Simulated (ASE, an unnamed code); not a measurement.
composition CaCl2, cell Ca22Cl44, first heated far above this temperature, then brought to it, at a temperature that wasn't checked against the liquidus, so perhaps supercooled [in the CHGNet run: it was liquid; mean temperature 921 K (target 940 K); density 1.94 g/cm³, volume +9 % from the start cell's; mean pressure 0.5 GPa against a target of 0], 940 K. 6 frames were taken from MD with the machine-learned potential CHGNet 0.3.0 (ASE) and computed both with PBE (unnamed code) and with the machine-learned potential CHGNet 0.3.0.

| Item | Result |
|---|---|
| plane-wave cutoff | 420 eV |
| k-points | Γ only |
| Fermi-Dirac width | 0.081 eV |
| spin | not polarised; no spin-orbit coupling |

The cell was prepared with CHGNet: 80 FIRE steps from the random lattice; melt: 800 steps of 2.0 fs, 1776 K, NVT (Langevin); cool: 300 steps of 2.0 fs, 1776 to 1201 K, NVT (Langevin); cool: 400 steps of 2.0 fs, 1201 to 940 K, Langevin with a Berendsen-type barostat every 10 steps; settle: 800 steps of 2.0 fs, 940 K, Langevin with a Berendsen-type barostat every 10 steps; hold: 300 steps, 940 K, NVT (Langevin) at the mean cell. The atoms began on random sites, so units and networks may differ from a laboratory melt's. Atoms moved only 3.8 Å² (mean square) in the hot stage, so mixing may be incomplete. On the run's last frame a denser k-mesh moved the forces by 0.002 eV/Å rms, the static pressure by -0.01 GPa and the free energy by -1 meV/atom, which is about how far such values are converged.

Problem. How well does the machine-learned potential reproduce the DFT forces, energies and pressure here?

Solution. 
```json
{
  "rms force component in DFT": "0.55 eV/Å",
  "rms force difference, CHGNet less DFT": "0.132 eV/Å",
  "relative_force_difference": "24 %",
  "slope of CHGNet against DFT forces": "0.88",
  "rms_difference_of_relative_energies": "2.6 meV/atom",
  "spread of DFT energies over the frames": "13.4 meV/atom",
  "static pressure, CHGNet less DFT": "-0.11 GPa",
  "force_difference_by_element": "Ca 0.158, Cl 0.117 eV/Å"
}
```
Forces are off by 24 % of their rms size. The potential was trained on another code's PBE and PBE+U relaxation paths of database crystals (MPtrj), so part of the difference may be that of settings. The k-mesh isn't the cause: a denser one moves the DFT forces of one frame by only 0.002 eV/Å rms and its pressure by -0.01 GPa.
